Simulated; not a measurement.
**S interstitial in fcc Pd**

The numbers are results of PBE, PAW (plane waves to 420 eV), not measurements. Details: 32-site cell; 6×6×6 shifted k-points; start: void with 6Pd nearest; not converged in cell size; the relaxation kept the symmetry of the starting site; relaxed from one start, so a lower configuration may exist.

Neighbours after relaxation, in Å: of the S atom: Pd 2.17, Pd 2.17, Pd 2.17, Pd 2.17, Pd 2.17, Pd 2.17.

Formation energies E_f are those of the neutral cell. Chemical conditions: host crystal and elements as references (Δμ(S) = 0.00 eV; S taken from its element, since no compound that bounds it was computed at this level; only phases computed here count, gases as isolated molecules at 0 K). Reference phases: S: S8 molecule in a box.

The name describes the start; the neighbours show where the atoms ended.

```
charge         moment (μB)  point group  largest move off a lattice site (Å)  E_f, host crystal and elements as references (eV)
------  ------------------  -----------  -----------------------------------  -------------------------------------------------
0       not spin-polarised           Oh                                 0.20                                               0.27
```

Point groups are those of the whole cell at tolerances of 0.03 and 0.1 Å ("near" where only the looser one holds); none is given for unsettled states.
